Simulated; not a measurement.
# Cu: response to strain

Base system: Cu in the fcc (Cu type) structure (space group Fm-3m, No. 225).

```yaml
crystal:
  lattice:
    - [0.00000, 1.78189, 1.78189]
    - [1.78189, 0.00000, 1.78189]
    - [1.78189, 1.78189, 0.00000]
  atoms:
    - { symbol: Cu, position: [0.00000, 0.00000, 0.00000] }
```

Cartesian axes are those of the cell as printed.

Strains are applied to the cell and any free atomic positions relax; under biaxial strain the out-of-plane vector relaxes too.

Level of theory: plane-wave PAW DFT at the PBEsol level (unnamed code 420 eV), spin-orbit coupling left out.

Candidates:
(a) biaxial strain −4.77 %, plane normal [111], relaxed out of plane
(b) uniaxial strain ε_xx = −1.50 %
(c) tensor shear ε_xz = −1.91 %
(d) isotropic strain +3.89 %
(e) biaxial strain −0.98 %, plane normal [111], relaxed out of plane

Notes on the quantities. energy relative to the base: free energy F.

Question: Order them by energy relative to the base, highest first.

Answer: (d) isotropic strain +3.89 % (+70 meV/atom), (a) biaxial strain −4.77 %, plane normal [111], relaxed out of plane (+65 meV/atom), (c) tensor shear ε_xz = −1.91 % (+5.3 meV/atom), (e) biaxial strain −0.98 %, plane normal [111], relaxed out of plane (+2.4 meV/atom), (b) uniaxial strain ε_xx = −1.50 % (+1.7 meV/atom)

Without a gap, meshes like the base's 22×22×22 leave anisotropic stresses uncertain by several tenths of a GPa, and small strain energies with them. No phonon test of stability was made. The final runs are not spin-polarised.
